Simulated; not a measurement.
(GaN)1/(ZnO)1 wurtzite (10-10) superlattice on ZnO

A (10-10) superlattice of 1 layers of GaN and 1 of ZnO (both in the wurtzite type), in-plane lattice that of ZnO; the cell holds Ga2N2Zn2O2.

Method: PBE (plane waves to 420 eV, PAW). Spin–orbit coupling is left out; PBE gaps are too small against experiment. Its k-point mesh 7×5×4, Fermi–Dirac width 0.01 eV.

- period = 5.60 Å
- in-plane lattice vector = 3.279 Å
- strain of bulk GaN held on this lattice, in plane and along the normal = +1.91 and +0.96 %, then -0.88 %
- PBE gap of the superlattice over the mesh and listed points off it = 1.14 eV

```
CELL_PARAMETERS angstrom
      3.27949     0.00000     0.00000
      0.00000     5.29381     0.00000
      0.00000     0.00000     5.59628
ATOMIC_POSITIONS crystal
  Ga 0.00000 0.99954 0.00809
  N  0.00000 0.36804 0.01083
  Ga 0.50000 0.49954 0.15575
  N  0.50000 0.86804 0.15301
  Zn 0.50000 0.99675 0.48835
  O  0.50000 0.38767 0.48810
  Zn 0.00000 0.49675 0.67549
  O  0.00000 0.88767 0.67575
```
